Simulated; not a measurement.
Cs, response to strain

Take Cs in the bcc (W type) structure (space group Im-3m, No. 229; a = 6.1612 Å; relaxed with 0.1 eV smearing) as the base. Axes: x, y, z lie along the cube axes.

Strains are applied to the cell and any free atomic positions relax.

Level of theory: plane-wave PAW DFT at the PBE level (unnamed code 420 eV), spin-orbit coupling left out.

Notes on the quantities. energy relative to the base: free energy F.

```
variant                      volume per atom  energy relative to the base
---------------------------  ---------------  ---------------------------
base                               116.94 Å³                   0 meV/atom
tensor shear ε_xy = +1.14 %        116.93 Å³                +0.3 meV/atom
tensor shear ε_xy = +1.43 %        116.92 Å³                          [?]
tensor shear ε_xy = +0.86 %        116.93 Å³                +0.2 meV/atom
tensor shear ε_xy = +0.57 %        116.94 Å³                +0.1 meV/atom
tensor shear ε_xy = +0.29 %        116.94 Å³                 0.0 meV/atom
tensor shear ε_xy = +1.71 %        116.91 Å³                +0.6 meV/atom
tensor shear ε_xy = +2.00 %        116.90 Å³                +0.9 meV/atom
```

Q: What belongs in the blanks?

A: 
- tensor shear ε_xy = +1.43 %, energy relative to the base: +0.4 meV/atom

Whether these cells are dynamically stable was not tested. All final runs are without spin polarisation.
